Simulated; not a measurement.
Fluorite PbF2 (high-temperature phase) was calculated with PBEsol-D3(BJ) (PAW).

Settings: plane-wave cutoff 520 eV, 10×10×10 k mesh, Fermi–Dirac smearing 0.01 eV, scalar-relativistic PAW data made under PBE.

Cell (relaxed at this level):

```
CELL_PARAMETERS angstrom
      0.00000     2.93171     2.93171
      2.93171     0.00000     2.93171
      2.93171     2.93171     0.00000
ATOMIC_POSITIONS crystal
  Pb 0.00000 0.00000 0.00000
  F  0.25000 0.25000 0.25000
  F  0.75000 0.75000 0.75000
```

### Question
What does this level give for the band gap, pressure derivative B′ of the bulk modulus, smallest direct gap on the k points sampled, bulk modulus B0 and direct gap at Γ?

### Answer

* **band gap**: 4.30 eV
* **pressure derivative B′ of the bulk modulus**: 4.8
* **smallest direct gap on the k points sampled**: 4.45 eV
* **bulk modulus B0**: 80.2 GPa
* **direct gap at Γ**: 8.90 eV

Measured, for comparison: bulk modulus 64 GPa (temperature not stated, no zero-point or thermal correction; as tabulated in Cadelano and Cappellini (2011), arXiv:1107.5962). Computed (rounded) less measured: bulk modulus +25 %.

Spin–orbit coupling is not included; with these elements it can move the gap by several tenths of an eV or more.

Static lattice: no zero-point or thermal effects.

The result took around 27 core-seconds (rough).
